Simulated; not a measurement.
zinc blende GaAs, (111) cell, on its own PBE lattice.

```xyz
6
Lattice="4.0631 0.0000 0.0000 -2.0315 3.5187 0.0000 0.0000 0.0000 9.9495" Properties=species:S:1:pos:R:3 pbc="T T T"
Ga     0.0000     0.0000    -0.0002
As     0.0000     0.0000     2.4875
Ga     0.0000     2.3458     3.3163
As     0.0000     2.3458     5.8040
Ga     2.0315     1.1729     6.6328
As     2.0315     1.1729     9.1205
```

Values marked by level come from PBE (plane waves to 420 eV, PAW); r2SCAN (plane waves to 500 eV, PAW); PBE with spin-orbit coupling (plane waves to 420 eV, PAW); HSE06 (plane waves to 420 eV, PAW); HSE06 with spin-orbit coupling (plane waves to 420 eV, PAW). Geometries and values that name no level are of the first. Values not marked SOC have no spin–orbit coupling; PBE gaps are too small against experiment. Its k-point mesh 9×9×3, Fermi–Dirac width 0.01 eV. HSE06 ran on meshes of its own (6×6×2); its edges and gaps are taken over the mesh and over extra points off it, mostly where PBE has its edges.

All levels ran on one geometry.

```tsv
level	mesh	gap (eV)	valence edge over the mean potential (eV)	conduction edge (eV)
PBE	9×9×3	0.16	1.59	1.74
r2SCAN	9×9×3	0.63	1.34	1.97
HSE06	6×6×2	(withheld)	(withheld)	(withheld)
PBE+SOC	9×9×3	0.05	–	–
HSE06+SOC	6×6×2	(withheld)	(withheld)	(withheld)
```

Question: Complete the blanks.

Answer: 
- HSE06, gap (eV): 1.00
- HSE06, valence edge over the mean potential (eV): 1.19
- HSE06, conduction edge (eV): 2.19
- HSE06+SOC, gap (eV): 0.88
- HSE06+SOC, valence edge over the mean potential (eV): 1.31
- HSE06+SOC, conduction edge (eV): 2.19
